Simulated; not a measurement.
Subject: the formation energy of KC16 (Cm) from the elements. Reaction: K (bcc) + 16 C (graphite) → KC16 (Cm). A negative value means that the right-hand side lies lower. The value is per atom of the solid.

KC16 (Cm), 17 atoms in the cell; this is a structure built by hand that this text hasn't matched to a measured one, k-point mesh 8×8×4 on the run's own vectors.
```
CELL_PARAMETERS angstrom
     -4.28878     2.47605    -0.00306
     -4.28878    -2.47605    -0.00306
     -1.42349     0.00000     8.72010
ATOMIC_POSITIONS crystal
  C  0.99901 0.99901 0.99641
  C  0.16543 0.16543 0.99743
  C  0.89831 0.89831 0.60932
  C  0.06508 0.06508 0.60823
  C  0.99901 0.49872 0.99643
  C  0.16577 0.66549 0.99645
  C  0.89831 0.39802 0.60936
  C  0.06508 0.56481 0.60931
  C  0.49872 0.99901 0.99643
  C  0.66549 0.16577 0.99645
  C  0.39802 0.89831 0.60936
  C  0.56481 0.06508 0.60931
  C  0.49873 0.49873 0.99755
  C  0.66550 0.66550 0.99640
  C  0.39838 0.39838 0.60835
  C  0.56478 0.56478 0.60943
  K  0.78290 0.78290 0.30293
```

K (bcc, Im-3m), 1 atom in the cell, k-point mesh 16×16×16 on the run's own vectors. Conventional cell: a = b = c = 5.1737 Å, α = β = γ = 90.00°.

C (graphite, P6₃/mmc), 4 atoms in the cell, k-point mesh 18×18×6 on the run's own vectors. Conventional cell: a = b = 2.465 Å, c = 6.742 Å, α = β = 90.00°, γ = 120.00°.

All numbers come from an electronic-structure code, plane waves with PAW, the program's default PAW set, cutoff 420 eV, 500 eV for r2SCAN. The structures are at rest with PBE+D3(BJ); other levels are single points on them. Neutral cells; Fermi-Dirac smearing of at most 0.10 eV in the solids, energies taken to zero width. The lattices are those relaxed with PBE+D3(BJ), so at other levels the solids can be strained, which adds to the spread. Larger cells are relaxed on a coarser mesh till forces fall under 0.03 eV/Å, which some starts already meet. A dispersion term (D3(BJ), or D4 for r2SCAN) was computed beside these levels and is taken off wherever the name lacks it. Static lattices, no vibrational contributions. Cells are local rest points, mostly with their start's symmetry.

Problem. Give the value at the level PBE+D3(BJ).

Solution. 0.00 eV/atom, for K (bcc) + 16 C (graphite) → KC16 (Cm).

Problem. What do the other levels give, and how wide is the spread?

Solution. 
| Level | value (eV/atom) | less PBE+D3(BJ) |
|---|---|---|
| r2SCAN | -0.03 | -0.03 |
| r2SCAN+D4 | -0.02 | -0.02 |

The levels shown span 0.03 eV/atom, from r2SCAN (-0.03) to PBE+D3(BJ) (0.00).
